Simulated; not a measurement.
# TiC: response to strain

Base system: TiC in the rock salt structure (space group Fm-3m, No. 225; a = 4.3327 Å; relaxed with 0.1 eV smearing). Axes: x, y, z lie along the cube axes.

Strains are applied to the cell and any free atomic positions relax; under biaxial strain the out-of-plane vector relaxes too.

Computed with PBE (PAW; 420 eV plane waves; spin-orbit coupling left out), earlier PAW set.

Notes on the quantities. pressure: mean of the normal stresses, compression positive; energy relative to the base: free energy F.

| change | pressure | shortest interatomic distance | energy relative to the base |
|---|---|---|---|
| base | 0.0 GPa | 2.166 Å | 0 meV/atom |
| biaxial strain −1.78 %, plane normal [111], relaxed out of plane | 6.8 GPa | 2.148 Å | +11 meV/atom |
| isotropic strain −5.76 % | 63.5 GPa | 2.042 Å | +0.283 eV/atom |
| isotropic strain −1.24 % | 10.1 GPa | 2.139 Å | +11 meV/atom |
| isotropic strain +1.33 % | -9.2 GPa | 2.195 Å | +12 meV/atom |
| isotropic strain +1.45 % | … | 2.198 Å | +14 meV/atom |
| isotropic strain +5.04 % | -27.3 GPa | 2.276 Å | +156 meV/atom |
| uniaxial strain ε_xx = −0.83 % | 2.2 GPa | 2.148 Å | … |
| uniaxial strain ε_zz = −1.73 % | 4.7 GPa | 2.129 Å | +5.2 meV/atom |
| uniaxial strain ε_zz = −0.92 % | 2.4 GPa | 2.146 Å | +1.4 meV/atom |

### Question
What belongs in the blanks?

### Answer

- isotropic strain +1.45 %, pressure: -9.9 GPa
- uniaxial strain ε_xx = −0.83 %, energy relative to the base: +1.1 meV/atom

Stability against distortions was not tested. All final runs are without spin polarisation.
